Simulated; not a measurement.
hcp Ti (0 0 1) on silicon (1 1 1), half a monolayer of S at both interfaces (film strained to the substrate, faces as cut)

A periodic stack without vacuum, hcp Ti (0 0 1) on silicon (1 1 1), half a monolayer of S at both interfaces (film strained to the substrate, faces as cut): substrate slab Si40, film Ti28S4, surface cells [[0, -2], [2, -2]] and [[-3, -1], [-2, -3]], film strained by -0.5 and -0.5 %, faces Si/Si and Ti/Ti as cut (like faces can put a slab off its formula).

The start was prepared with a machine-learned potential, and the result is one local minimum, with the in-plane cell held and forces under 0.04 eV/Å; the film can end far from its bulk form.

The numbers are results of PBE (plane waves to 420 eV, PAW), not measurements. Spin–orbit coupling is left out; the runs are not spin-polarised; PBE gaps are too small against experiment. Its k-point mesh 4×4×1, Fermi–Dirac width 0.05 eV.

```
Item                                                                                       Result
--------------------------------------------------------------------------------  ---------------
interface area                                                                            51.8 Å²
period                                                                                    25.94 Å
gaps between the outermost planes at the two interfaces                           0.23 and 0.30 Å
Si–Ti contacts across the interfaces within 1.22 times the sum of covalent radii  25, mean 2.74 Å
S–Si contacts across the interfaces within 1.22 times the sum of covalent radii    1, mean 2.46 Å
```

```xyz
72
Lattice="7.7345 0.0003 -0.1416 3.8674 6.6995 -0.0438 -1.1341 1.2288 25.9698" Properties=species:S:1:pos:R:3 pbc="T T T"
Si     2.1966     0.4584     0.1107
Si     7.4164     0.6595    -0.1295
Si     4.5037     5.0681     0.0087
Si     7.1472     4.9726    -0.1177
Si     2.4670     1.0807     2.3763
Si     6.4922     1.0243     2.0882
Si     4.3326     4.4545     2.2815
Si     8.0360     4.5170     2.1111
Si    10.0911     5.5284     2.8566
Si     6.2261     5.5786     3.1844
Si     8.2791     2.2749     2.9513
Si     4.5129     2.1627     2.8554
Si    10.1796     5.5407     5.2290
Si     6.3279     5.5526     5.5119
Si     8.2953     2.2314     5.3327
Si     4.4611     2.1912     5.2698
Si     6.3497     3.2905     6.1855
Si     2.5505     3.3147     6.1514
Si     8.3157     6.6899     6.1128
Si     4.3681     6.6735     6.1947
Si     6.3815     3.2835     8.5545
Si     2.5781     3.3120     8.5193
Si     8.3753     6.6790     8.4757
Si     4.4237     6.6458     8.5701
Si     2.5393     1.0663     9.2389
Si     6.4291     1.0727     9.4081
Si     4.4781     4.4210     9.4214
Si     8.3661     4.4131     9.1535
Si     2.5971     1.0755    11.5696
Si     6.4923     1.0623    11.8091
Si     4.5043     4.4022    11.8386
Si     8.4027     4.4209    11.4929
Si    10.2634     5.4990    12.4602
Si     6.5182     5.5651    12.3567
Si     8.5013     2.2310    12.3885
Si     4.4958     2.1182    12.5031
Si     1.9035     5.1822    14.8790
Si     7.1844     5.8165    14.6135
Si     1.5498     2.5877    14.7631
Si     3.8805     1.6387    14.7396
Ti     2.9071     6.0925    17.0874
Ti     7.9097     6.8667    16.8018
Ti     8.1423     4.0653    16.5374
Ti     5.5657     5.2366    16.8232
Ti     5.8914     2.1760    16.8259
Ti     3.2457     3.2812    16.6772
Ti     1.0631     1.3829    17.0624
Ti     5.5406     0.6870    19.1635
Ti     2.9164     1.6217    19.1112
Ti     7.2794     5.4488    19.0966
Ti     4.5454     6.4525    19.2697
Ti     4.9015     3.6274    19.0336
Ti     2.1136     4.3273    19.0546
Ti    -0.1017     2.6354    19.1786
Ti     2.8007     5.9985    21.4579
Ti     7.7660     7.0964    21.5217
Ti     8.3878     4.1829    21.3991
Ti     5.6232     5.0099    21.4586
Ti     6.2552     2.1785    21.5121
Ti     3.4699     3.1425    21.5372
Ti     1.3012     1.4077    21.6169
Ti     9.5352     7.1220    23.7349
Ti     2.8612     1.6004    24.0854
Ti     7.1806     5.4520    23.6034
Ti     4.5409     6.4030    23.6593
Ti     5.2028     3.3387    23.7977
Ti     2.4439     4.4162    23.8052
Ti     0.1786     2.7569    23.9297
S      4.3783     6.6708    15.2026
S      6.1128     3.6432    15.0235
S      3.6573     3.2780    25.5849
S      8.5796     4.8814    25.3665
```
